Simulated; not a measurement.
**How a calculation on a (110) slab of NaI (cut from a parent of space group no. 225; 16 atoms in the cell) responds to its settings**

```xyz
16
Lattice="6.3723 0.0000 0.0000 0.0000 9.0118 0.0000 0.0000 0.0000 22.8278" Properties=species:S:1:pos:R:3 pbc="T T T"
Na     0.0000     5.6324    10.2759
Na     3.1861     3.3794     8.0000
Na     3.1861     7.8853     8.0000
Na     0.0000     1.1265    10.2759
Na     0.0000     1.1265    14.8278
Na     3.1861     7.8853    12.5519
Na     3.1861     3.3794    12.5519
Na     0.0000     5.6324    14.8278
I      0.0000     7.8853     8.0000
I      3.1861     1.1265    10.2759
I      3.1861     5.6324    10.2759
I      0.0000     3.3794     8.0000
I      0.0000     3.3794    12.5519
I      3.1861     5.6324    14.8278
I      3.1861     1.1265    14.8278
I      0.0000     7.8853    12.5519
```

Base run A: PBE, PAW files run with an electronic-structure code, self-consistent single point.

Its settings: kpoints.mp_grid.grid = 4 3 1; hamiltonian.xc = pbe; hamiltonian.pseudopotentials = {kind: paw} (the program's default PAW files); scf.occupations.method = methfessel_paxton; scf.occupations.width = 0.05 eV.

The starting cell comes from a database of computed structures (which also holds hypothetical and non-ambient phases and stackings), without a prior relaxation at this level. The slab is cut from that crystal, and its faces are unrelaxed. Its lattice was rescaled in the plane by a random factor within 2.5 % of one. Spin-orbit coupling is off. Spin polarisation is off, though cut faces can carry moments; a gap of a slab can lie between surface states.

ΔF is the free energy per atom less that of run A. 

| run | scf.mixing.algorithm, scf.mixing.beta | ΔF (meV/atom) | largest force (eV/Å) | gap on the mesh (eV) | iterations |
|---|---|---|---|---|---|
| A | default (the program chose MSR1), default | 0.00 | 0.243 | 3.031 | 9 |
| B | broyden, 0.02 | 0.00 | 0.243 | 3.031 | 19 |
| C | broyden, 0.05 | 0.00 | 0.243 | 3.031 | 16 |
| D | broyden, 0.1 | 0.00 | 0.243 | 3.031 | 14 |
| E | broyden, 0.2 | 0.00 | 0.243 | 3.031 | 12 |
| F | broyden, 0.3 | 0.00 | 0.243 | 3.031 | 11 |
| G | broyden, 0.5 | 0.00 | 0.243 | 3.031 | 9 |
| H | broyden, 0.7 | 0.00 | 0.243 | 3.031 | 8 |
| I | broyden, 0.9 | 0.00 | 0.243 | 3.031 | 8 |
| J | broyden, 1 | 0.00 | 0.243 | 3.031 | 8 |

Runs B, C, D, E, F, G, H, I, J reached the same state as A (within 1 meV/atom). The fewest iterations to that state were 8 (H, I, J); the most were 19.

Keys are those of the program.
